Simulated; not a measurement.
## A computed series for ZnGeO3: response to strain

The parent structure is ZnGeO3 (space group R-3, No. 148; a = 4.982 Å, c = 13.830 Å (hexagonal axes); a cell from a computed database, its experimental status unchecked; ilmenite type, bonded in all three dimensions).

Strains are applied to the cell and any free atomic positions relax.

Method: plane-wave PAW DFT at the PBEsol level (unnamed code 420 eV), no spin-orbit coupling.

```
variant                    electron mass  volume per atom
------------------------  --------------  ---------------
base                      0.23 mₑ (at Γ)          9.91 Å³
isotropic strain −0.58 %  0.24 mₑ (at Γ)          9.74 Å³
isotropic strain +0.35 %  0.22 mₑ (at Γ)         10.01 Å³
isotropic strain +0.68 %  0.22 mₑ (at Γ)         10.11 Å³
```

The levels and masses belong to the bands next to the band gap. Masses are band curvatures over ±0.01 Å⁻¹ around the edge. No phonon test of stability was made. No dispersion term is included in the PBEsol runs.
